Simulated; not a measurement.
Subject: the formation energy of the Ag3Si12H slab from the listed reservoirs, per area and halved over its two faces. The slab is a hypothetical ordered Ag–Si film on Si (111) with H on the underside, so the value holds the film's own formation energy and that of the buried interface, as well as both surfaces'. Reaction: 3 Ag (fcc) + 12 Si (diamond) + 1/2 H2 (gas) → cell A.

Cell A: a slab of composition Ag3Si12H built on Si (diamond, Fd-3m) (111), with 7 atoms on that crystal's sites, 16 atoms, hexagonal cell of 3.87 Å (13.0 Å²), symmetry P1, 22.5 Å thick under 12 Å of vacuum, in-plane vectors held at the crystal's; planes from bottom to top: H | Si × 7 | Ag | Si × 2 | Ag | Si × 2 | Ag | Si, its two faces unlike (dipole correction applied); foreign atoms: H bound to 1 Si at 1.50 Å; Ag bound to 6 Si at 2.52–2.93 Å; Ag bound to 6 Si at 2.62–2.85 Å; Ag bound to 6 Si at 2.57–2.81 Å; spin state with PBE: run without spin, k-point mesh 14×14×1.
```
CELL_PARAMETERS angstrom
      3.86787     0.00000     0.00000
     -1.93393     3.34967     0.00000
      0.00000     0.00000    34.84052
ATOMIC_POSITIONS crystal
  Si 0.07604 0.91857 0.24040
  Si 0.74273 0.25190 0.26225
  Si 0.74260 0.25190 0.33014
  Si 0.40926 0.58522 0.35275
  Si 0.40919 0.58464 0.42081
  Si 0.07596 0.91790 0.44360
  H  0.07597 0.91845 0.19721
  Ag 0.74493 0.25099 0.54485
  Ag 0.67498 0.64023 0.67652
  Ag 0.15656 0.09525 0.80683
  Si 0.07982 0.91911 0.51111
  Si 0.49521 0.59187 0.59942
  Si 0.83753 0.25788 0.62397
  Si 0.20972 0.06555 0.72846
  Si 0.53527 0.73522 0.75506
  Si 0.81758 0.43199 0.84402
```

Reference: Ag (fcc, Fm-3m), 1 atom in the cell, k-point mesh 26×26×26 on the run's own vectors. Conventional cell: a = b = c = 4.148 Å, α = β = γ = 90.00°.

Reference: Si (diamond, Fd-3m), 2 atoms in the cell, a perfect crystal on lattice vectors that match the other cells', k-point mesh 14×14×14 on the run's own vectors.

Reference: an isolated H2 molecule (singlet) in a box of 11 × 11 × 13 Å.

Computed with an electronic-structure code (plane waves, PAW), the program's default PAW set, cutoff 420 eV, 500 eV for r2SCAN. The structures are at rest with PBE, within the held lattices; other levels are single points on them. Neutral cells; Fermi-Dirac smearing of at most 0.10 eV in the solids, energies taken to zero width. The lattices are those relaxed with PBE or held as stated, so at other levels the solids can be strained, which adds to the spread. A dispersion term (D3(BJ), or D4 for r2SCAN) was computed beside these levels and is taken off wherever the name lacks it. Nuclei at rest; no vibrational terms. Cells are local rest points, mostly with their start's symmetry. Values are for these cell sizes.

Problem. Give the value at the level r2SCAN.

Solution. 3.28 J/m², for 3 Ag (fcc) + 12 Si (diamond) + 1/2 H2 (gas) → cell A.

Problem. List the value at the remaining levels and say how far they part.

Solution. 
```csv
Level,value (J/m²),less r2SCAN
PBE,2.78,-0.50
```

The levels span 0.50 J/m², from PBE (2.78) to r2SCAN (3.28).

The program is a code for electronic structure.
